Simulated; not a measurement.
Take MgSe in the rock salt structure (space group Fm-3m, No. 225; a = 5.4722 Å) as the base. Axes: x, y, z lie along the cube axes.

All numbers come from Kohn–Sham DFT with the r2SCAN functional, run with PAW and 500 eV plane waves, no spin-orbit coupling.

Strains are applied to the cell and any free atomic positions relax; under biaxial strain the out-of-plane vector relaxes too.

One change was made to it. Results:

```json
[
 {"quantity": "band gap", "base": "2.48 eV", "after": "2.34 eV"},
 {"quantity": "pressure (mean of the normal stresses, compression positive)", "base": "0.0 kbar", "after": "-12.5 kbar"}
]
```

Problem. Which of these changes matches the shifts?
A) isotropic strain −1.32 %
B) uniaxial strain ε_zz = +0.85 %
C) tensor shear ε_yz = −3.66 %
D) biaxial strain −4.10 %, plane normal [111], relaxed out of plane
E) biaxial strain +1.48 %, plane normal [001], relaxed out of plane

Solution. E, biaxial strain +1.48 %, plane normal [001], relaxed out of plane. For comparison, the band gap in the other runs: isotropic strain −1.32 % gives 2.55 eV; uniaxial strain ε_zz = +0.85 % gives 2.42 eV; biaxial strain −4.10 %, plane normal [111], relaxed out of plane gives 2.28 eV; tensor shear ε_yz = −3.66 % gives 1.94 eV.

Gaps are Kohn–Sham eigenvalue differences; semilocal functionals usually give less than the measured gap. Whether these cells are dynamically stable was not tested.
